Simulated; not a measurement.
For Ta (model structure, from the fcc type, Fm-3m, No. 225), PBEsol (PAW) gives:

| Item | Value |
|---|---|
| equilibrium lattice constant a | 4.176 Å |
| cohesive energy | 8.69 eV/atom |

**Question.** What does r²SCAN+rVV10 (PAW) give for the same quantities?

**Answer.** 
- lattice constant a: 4.196 Å (increases by 0.5 %)
- cohesive energy: 8.09 eV/atom (shrinks by 0.60 eV/atom)

Changes are worked out from the printed values.

Unless a cell is named, each level is at its own relaxed cell (PBEsol 18.21, r²SCAN+rVV10 18.46 Å³/atom).

Levels without +SOC leave out spin–orbit coupling, which shifts energies and cells of such heavy elements.

The program's density-functional and Hartree–Fock values are scalar-relativistic unless marked +SOC, with PAW data made under PBE.

A model structure was made by putting elements into a prototype or built by hand; it is no filed structure, need not be a known phase, and can be a saddle point held by its symmetry.
